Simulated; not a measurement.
Step 2 of the relaxation of Ti vacancy in TiSi2 (Fddd), charge 0: positions (Å) and forces (eV/Å). Computed with PBE, PAW (plane waves to 420 eV). 4×5×4 shifted k-points, no spin polarisation. The relaxation began from host sites. No random moves were made, so the site's symmetry is held.

```
47
Lattice="9.6125 0.0000 0.0000 0.0000 8.2680 0.0000 0.0000 0.0000 8.5622" Properties=species:S:1:pos:R:3:forces:R:3 pbc="T T T"
Ti     0.0000     4.1340     0.0000    0.0000    0.0000    0.0000
Ti     1.2078     2.0980     6.4411    0.0410   -0.0563   -0.0504
Ti     1.2078     6.1700     2.1211    0.0410    0.0563    0.0504
Ti     2.3675     0.0000     0.0000    0.2652    0.0000    0.0000
Ti     2.4051     4.1340     4.2811   -0.0551    0.0000    0.0000
Ti     3.5699     2.0371     2.1566    0.1313    0.1189   -0.0735
Ti     3.5699     6.2309     6.4056    0.1313   -0.1189    0.0735
Si     0.0000     1.3274     0.0000    0.0000   -0.0615    0.0000
Si     0.0000     2.7952     4.2811    0.0000    0.0959    0.0000
Si     0.0000     5.4728     4.2811    0.0000   -0.0959    0.0000
Si     0.0000     6.9406     0.0000    0.0000    0.0615    0.0000
Si     1.1348     0.6803     2.1912   -0.1861   -0.1181    0.0892
Si     1.1966     3.3952     2.1497    0.0030   -0.0224   -0.0006
Si     1.1966     4.8728     6.4124    0.0030    0.0224    0.0006
Si     1.1348     7.5877     6.3710   -0.1861    0.1181   -0.0892
Si     2.3932     1.3447     4.2973    0.0089    0.0421    0.0406
Si     2.4009     2.7743     0.0108    0.0130   -0.0362    0.0698
Si     2.4009     5.4937    -0.0108    0.0130    0.0362   -0.0698
Si     2.3932     6.9233     4.2648    0.0089   -0.0421   -0.0406
Si     3.5950     0.7139     6.4271   -0.0286    0.0344    0.0160
Si     3.6064     3.4100     6.4165    0.0191    0.0352   -0.0332
Si     3.6064     4.8581     2.1457    0.0191   -0.0352    0.0332
Si     3.5950     7.5541     2.1351   -0.0286   -0.0344   -0.0160
Ti     4.8062     0.0000     4.2811    0.0000    0.0000    0.0000
Ti     4.8062     4.1340     0.0000    0.0000    0.0000    0.0000
Ti     6.0425     2.0371     6.4056   -0.1313    0.1189    0.0735
Ti     6.0425     6.2309     2.1566   -0.1313   -0.1189   -0.0735
Ti     7.2449     0.0000     0.0000   -0.2652    0.0000    0.0000
Ti     7.2074     4.1340     4.2811    0.0551    0.0000    0.0000
Ti     8.4047     2.0980     2.1211   -0.0410   -0.0563    0.0504
Ti     8.4047     6.1700     6.4411   -0.0410    0.0563   -0.0504
Si     4.8062     1.3372     0.0000    0.0000    0.0281    0.0000
Si     4.8062     2.7769     4.2811    0.0000    0.0300    0.0000
Si     4.8062     5.4911     4.2811    0.0000   -0.0300    0.0000
Si     4.8062     6.9309     0.0000    0.0000   -0.0281    0.0000
Si     6.0175     0.7139     2.1351    0.0286    0.0344   -0.0160
Si     6.0061     3.4100     2.1457   -0.0191    0.0352    0.0332
Si     6.0061     4.8581     6.4165   -0.0191   -0.0352   -0.0332
Si     6.0175     7.5541     6.4271    0.0286   -0.0344    0.0160
Si     7.2193     1.3447     4.2648   -0.0089    0.0421   -0.0406
Si     7.2116     2.7743    -0.0108   -0.0130   -0.0362   -0.0698
Si     7.2116     5.4937     0.0108   -0.0130    0.0362    0.0698
Si     7.2193     6.9233     4.2973   -0.0089   -0.0421    0.0406
Si     8.4777     0.6803     6.3710    0.1861   -0.1181   -0.0892
Si     8.4159     3.3952     6.4124   -0.0030   -0.0224    0.0006
Si     8.4159     4.8728     2.1497   -0.0030    0.0224   -0.0006
Si     8.4777     7.5877     2.1912    0.1861    0.1181    0.0892
```

The cell's energy here lies 0.036 eV above the relaxed end, reached after 5 steps.
